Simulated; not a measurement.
Reference: CdS (F-43m), PBEsol, rigid bands (plane waves, PAW, scalar-relativistic); axes and stresses refer to this cell.

```xyz
2
Lattice="0.0000 2.9122 2.9122 2.9122 0.0000 2.9122 2.9122 2.9122 0.0000" Properties=species:S:1:pos:R:3 pbc="T T T"
Cd     0.0000     0.0000     0.0000
S      1.4561     1.4561     1.4561
```

The electron conductivity mass is 0.127 mₑ. The band gap comes out as 1.01 eV and the hole conductivity mass is 0.83 mₑ.

### Question
Change: functional r2SCAN on the same cell. What happens to electron conductivity mass, band gap, hole conductivity mass?

### Answer
electron conductivity mass grows to 0.168 mₑ; band gap goes up to 1.61 eV; hole conductivity mass moves little, to 0.85 mₑ.

Masses are for dilute carriers at 300 K, harmonic means over directions unless an axis is named. Spin-orbit coupling is left out unless a row names it. 

CdS (F-43m) is not the form stable at room temperature and pressure; it is a metastable, high-pressure, high- or low-temperature or hypothetical form.
